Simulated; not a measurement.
3C silicon carbide, cell Si32C32, at 600 K and a fixed volume of 10.50 Å³/atom (total pressure 2.3 GPa in the classical run, on this k-sampling). Method: PBE (plane waves, PAW). k-points: Γ only. The nuclei were sampled twice by Langevin dynamics: as classical particles (3.0 ps), and as quantum particles by path-integral MD with a ring of 5 beads (3.5 ps). The classical run's thermal shifts were scaled from its mean of 581 K to the target. k_BT = 51.7 meV.

With classical nuclei:

```json
{
 "kinetic energy of the nuclei (meV/atom)": "78",
 "potential energy above the static lattice (meV/atom)": "77 ± 1",
 "pressure above the static lattice's (GPa)": "2.12 ± 0.02",
 "U_iso of C (mean-square displacement along one axis)": "0.0035 Å²",
 "U_iso of Si (mean-square displacement along one axis)": "0.0033 Å²",
 "C-Si bond: mean and spread (Å)": "1.900, 0.059",
 "shift of the gap at the cell's Γ point from the static lattice (meV)": "-290"
}
```

Task: What do these quantities become with quantum nuclei?

Result: 
```
Quantity                                                                     Value
--------------------------------------------------------------------  ------------
kinetic energy of the nuclei (meV/atom)                                         91
potential energy above the static lattice (meV/atom)                        91 ± 1
pressure above the static lattice's (GPa)                              2.57 ± 0.02
U_iso of C (mean-square displacement along one axis)                     0.0041 Å²
U_iso of Si (mean-square displacement along one axis)                    0.0036 Å²
C-Si bond: mean and spread (Å)                                        1.900, 0.065
shift of the gap at the cell's Γ point from the static lattice (meV)          -310
```
